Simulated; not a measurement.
A periodic model of amorphous W$_{16}$Si$_{32}$:

```
WSi2
1.0
    8.97087     0.00000     0.00000
    0.00000     8.97087     0.00000
    0.00000     0.00000     8.97087
W Si
16 32
Direct
  0.59308   0.20751   0.64148
  0.23854   0.83624   0.64980
  0.62413   0.62199   0.26979
  0.11853   0.19916   0.03890
  0.24912   0.25914   0.29390
  0.07166   0.70517   0.15030
  0.92369   0.93908   0.96638
  0.69878   0.75892   0.53193
  0.65888   0.09459   0.12864
  0.06500   0.09768   0.71634
  0.96747   0.45672   0.93091
  0.99761   0.57888   0.62047
  0.24266   0.91605   0.94164
  0.78164   0.33620   0.37637
  0.52247   0.57290   0.96525
  0.98353   0.88089   0.43889
  0.82927   0.09226   0.53486
  0.35663   0.73463   0.16064
  0.68206   0.99799   0.80909
  0.91289   0.12810   0.24510
  0.79778   0.86512   0.22968
  0.55527   0.28698   0.91583
  0.90784   0.84729   0.71017
  0.34566   0.10852   0.75815
  0.42771   0.45029   0.25994
  0.16317   0.35897   0.75105
  0.51806   0.18252   0.36198
  0.83962   0.33669   0.69474
  0.89652   0.60708   0.36120
  0.79372   0.68003   0.02754
  0.52579   0.88209   0.99357
  0.48790   0.95719   0.55083
  0.85097   0.20341   0.94143
  0.53456   0.89564   0.30077
  0.24443   0.48027   0.04508
  0.25337   0.46384   0.50251
  0.08030   0.70665   0.85849
  0.13530   0.97824   0.21081
  0.21342   0.05417   0.47514
  0.58659   0.48990   0.51999
  0.72195   0.58968   0.75893
  0.01154   0.40625   0.21045
  0.48878   0.75491   0.74932
  0.73130   0.40362   0.10192
  0.04436   0.28842   0.49750
  0.42125   0.43595   0.72746
  0.19409   0.69410   0.41084
  0.38927   0.13661   0.05461
```

These are PBE, scalar-relativistic without spin-orbit coupling (plane waves to 420 eV, PAW) values and carry that method's errors. Neutral PBE cell, which sets pressure and energy (the geometry was relaxed on a single k-point): sampling: a 2×2×2 Γ-centred mesh; Fermi-Dirac width 0.1 eV; no spin polarisation.

A CHGNet melt-quench gave the starting glass, which DFT then relaxed. The hot cell started wider than the set density and was brought back towards it in steps. It is the lowest in DFT energy of 2 quenches. It is a model cell: composition and starting density were chosen by hand, and all elements were melted together. No dispersion term was used. Its density started from a set value of 8.82 and ended at 8.83 g/cm³. The simulated quench (nominally 240 K/ps over its main leg) is rapid and tends to freeze in more defects than a deposited or slowly cooled glass has. A cell of this size samples the disorder only roughly. The volume was free in the relaxation, at fixed shape.

**Question.** Give the pressure, the energy against reference phases and the spacing of the highest filled and lowest empty levels.

**Answer.** 
| Property | Value |
|---|---|
| Pressure on a 2×2×2 Γ-centred mesh | 0.06 GPa |
| Largest force and stress component on that mesh (the relaxation ran on one k-point at (1/4, 1/4, 1/4)) | 0.45 eV/Å and 1.4 GPa |
| Energy relative to tetragonal WSi2 (lowest mix at this level among the phases computed, not always the ambient ones) | 0.447 eV/atom |
| Gap on a 2×2×2 Γ-centred mesh (PBE) | within the smearing (under twice its width) |

Neighbours within W-W 3.44 Å, W-Si 3.36 Å, Si-Si 2.74 Å count as bonded.
